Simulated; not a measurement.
**Step by step: formation energy of CuC16 (Cm) from the elements**

Subject: the formation energy of CuC16 (Cm) from the elements. Reaction: Cu (fcc) + 16 C (graphite) → CuC16 (Cm). The sign is products less reactants. The value is per atom of the solid.

CuC16 (Cm), 17 atoms in the cell; this is a structure built by hand that this text hasn't matched to a measured one; spin state with PBE: run without spin. Conventional cell: a = 8.593 Å, b = 4.962 Å, c = 7.338 Å, α = γ = 90.00°, β = 98.40°.

Method: PAW, neutral cells at 0 K with nuclei at rest, on structures from PBE+D3(BJ). The program runs with its default PAW set. Other levels take these structures, unless marked own geometry. The lattices are those relaxed with PBE+D3(BJ), so at other levels the solids can be strained, which adds to the spread. Larger cells are relaxed on a coarser mesh till forces fall under 0.03 eV/Å, which some starts already meet.

Total energies of the cells in eV, at zero smearing width. They compare only within one column; the weights balance every element.

```json
[
 {"cell": "CuC16 (Cm)", "atoms": "17", "weight": "+1", "r2SCAN+D4": "-10656.56941", "r2SCAN+D4 (own geometry)": "-10656.66244"},
 {"cell": "Cu (fcc)", "atoms": "1", "weight": "−1", "r2SCAN+D4": "-6631.43819", "r2SCAN+D4 (own geometry)": "-6631.43824"},
 {"cell": "C (graphite)", "atoms": "4", "weight": "−4", "r2SCAN+D4": "-1006.96431", "r2SCAN+D4 (own geometry)": "-1006.97076"}
]
```

r2SCAN+D4: (-10656.56941) − (-6631.43819) − 4 × (-1006.96431) = 2.726 eV; dividing by 17 atoms gives 0.16 eV/atom.

r2SCAN+D4 (own geometry): (-10656.66244) − (-6631.43824) − 4 × (-1006.97076) = 2.659 eV; dividing by 17 atoms gives 0.16 eV/atom.

What follows from the r2SCAN+D4 value: A formula unit of CuC16 has 17 atoms, so it forms with 0.1604 × 17 = 2.727 eV, or 263.1 kJ/mol at 96.485 kJ/mol per eV.
